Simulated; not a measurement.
## PBE against r2SCAN: TiN, isotropic strain −0.89 %

Consider TiN in the rock salt structure (space group Fm-3m, No. 225; a = 4.248 Å; relaxed with 0.1 eV smearing).

(Cell as relaxed with PBE.)

Levels (PAW): PBE (420 eV, no spin-orbit coupling); r2SCAN (500 eV, no spin-orbit coupling).

Each level relaxes its own structure.

| base | PBE | r2SCAN |
|---|---|---|
| volume per atom | 9.58 Å³ | 9.48 Å³ |
| lattice parameter a | 4.248 Å | 4.233 Å |
| band gap | zero | zero |

Modification: an isotropic linear strain of −0.89 %, atoms relaxed at fixed cell.

```tsv
quantity	PBE	r2SCAN
energy relative to the base (free energy F)	+6.1 meV/atom	[?]
pressure	7.8 GPa	[?]
```

**Question.** What does r2SCAN give?

**Answer.** 
- energy relative to the base (free energy F), r2SCAN: +6.4 meV/atom
- pressure, r2SCAN: 8.4 GPa

PBE's energy relative to the base lies 0.3 meV/atom below r2SCAN's; PBE's pressure lies 0.53 GPa below r2SCAN's. Neither level is exact; r2SCAN is the comparison here, not a measurement.

No phonon test of stability was made. The final runs are not spin-polarised. An odd electron count without spin: TiN.
